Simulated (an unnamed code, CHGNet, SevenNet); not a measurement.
**How the volume per atom of PbS (within 0.1 Å of Fm-3m, No. 225, 8 atoms in the cell; start mp-21276) moves with the method**

No measured value is used here.

```
level (code)           value (Å³/atom)
---------------------  ---------------
CHGNet 0.3.0                     27.16
CHGNet-r²SCAN                    26.69
SevenNet-0                       27.14
PBE (unnamed code)                     27.13
PBEsol (unnamed code)             (withheld)
r²SCAN (unnamed code)                  26.66
r²SCAN-D4 (unnamed code)          (withheld)
r²SCAN+rVV10 (unnamed code)            26.22
```

Task: Complete the blanks.

Result: 
- PBEsol (unnamed code), value (Å³/atom): 25.72
- r²SCAN-D4 (unnamed code), value (Å³/atom): 26.35

Density-functional levels without +SOC have no spin–orbit coupling. The unnamed code's density-functional and Hartree–Fock values are scalar-relativistic unless marked +SOC, with PAW data made under PBE.

Machine-learned potentials (CHGNet 0.3.0, CHGNet-r²SCAN, SevenNet-0) are trained on DFT data: a solid inside that data is no test of them.

A start named mp-… is a Materials Project structure, which need not be a measured phase.
